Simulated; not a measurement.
Ti on the Sn site in rutile SnO2 (start: the Sn site; 72-site cell, 2×2×2 shifted sampling), Sn-rich (Δμ(Sn) = -0.25 eV, Δμ(Ti) = -4.52 eV, bounded by litharge SnO, anatase TiO2; only phases computed here count, gases as isolated molecules at 0 K). Level of theory: PBE, PAW (plane waves to 420 eV). In charge state 0 (not spin-polarised) the formation energy is 0.45 eV. The crystal has 2.65 × 10^22 Sn sites per cm³.

### Question
Estimate the equilibrium concentration at 1300 K in the dilute limit, leaving out vibrational entropy and degeneracy.

### Answer
kT = 0.1120 eV; c = N exp(−E_f / kT) = 2.65 × 10^22 × exp(−4.0) ≈ 5 × 10^20 cm^-3. An error of 0.2 eV in E_f moves this by a factor of 6.
